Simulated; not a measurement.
The parent structure is Sr in the fcc (Cu type) structure (space group Fm-3m, No. 225).

```
CELL_PARAMETERS angstrom
      0.00000     2.96126     2.96126
      2.96126     0.00000     2.96126
      2.96126     2.96126     0.00000
ATOMIC_POSITIONS crystal
  Sr 0.00000 0.00000 0.00000
```

The other end (x = 1) is Mg in the fcc (Cu type) structure (space group Fm-3m, No. 225; a model cell, its experimental status unchecked): 22.69 Å³/atom, gap zero; this end may not be an ambient phase.

All numbers come from PBEsol (PAW; 420 eV plane waves; no spin-orbit coupling).

Perturbation: Mg replaces 25.0 % of the Sr, ordered in a cell of 4 atoms (starting symmetry I4/mmm) and fully relaxed.

Tabulated Pauling electronegativity and covalent radius: Sr 0.95, 1.95 Å; Mg 1.31, 1.41 Å.

Starting cell:

```yaml
crystal:
  lattice:
    - [0.00000, -5.63039, 0.00000]
    - [0.00000, 0.00000, -5.63039]
    - [5.63039, 2.81520, 2.81520]
  atoms:
    - { symbol: Sr, position: [0.00000, 0.00000, 0.00000] }
    - { symbol: Sr, position: [0.50000, 0.50000, 0.00000] }
    - { symbol: Mg, position: [0.75000, 0.25000, 0.50000] }
    - { symbol: Sr, position: [0.25000, 0.75000, 0.50000] }
```

**Question.** Predict the new deviation of the volume from the linear and mixing energy.

**Answer.** The deviation of the volume from the linear (Vegard-type) interpolation is -3.1 %; the mixing energy amounts to +0.05 eV/atom (to 0.01 eV only: unlike meshes or grids) (against an end that may be hypothetical).

These are small ordered cells, not random alloys; other orderings at the same x differ. Stability against distortions was not tested. This is not the structure that Mg has at room temperature and ambient pressure.
